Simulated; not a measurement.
# PbF2, response to strain

Take PbF2 in the fluorite structure (space group Fm-3m, No. 225) as the base.

```yaml
crystal:
  lattice:
    - [0.00000, 3.00037, 3.00037]
    - [3.00037, 0.00000, 3.00037]
    - [3.00037, 3.00037, 0.00000]
  atoms:
    - { symbol: Pb, position: [0.00000, 0.00000, 0.00000] }
    - { symbol: F, position: [0.25000, 0.25000, 0.25000] }
    - { symbol: F, position: [0.75000, 0.75000, 0.75000] }
```

Cartesian axes are those of the cell as printed.

Strains are applied to the cell and any free atomic positions relax; under biaxial strain the out-of-plane vector relaxes too.

The values are results of PBE/PAW, without spin-orbit coupling, not measurements.

| biaxial strain, plane normal [111], relaxed out of plane (%) | out-of-plane strain (%) |
|---|---|
| 0 | 0.00 |
| 0.42 | -0.47 |
| 0.83 | -0.92 |
| 1.25 | -1.37 |
| 1.67 | -1.84 |
| 2.08 | ? |
| 2.5 | -2.70 |

Question: Fit ε⊥ = −νε + γε² (strains in %) to the rows shown and predict the withheld row.

Answer: Least squares on the printed values gives ν = 1.12 (the biaxial Poisson response) and γ = 0.017 (largest residual 0.01 %); this predicts -2.26 %, and the run gives -2.27 %, in agreement.

Whether these cells are dynamically stable was not tested.
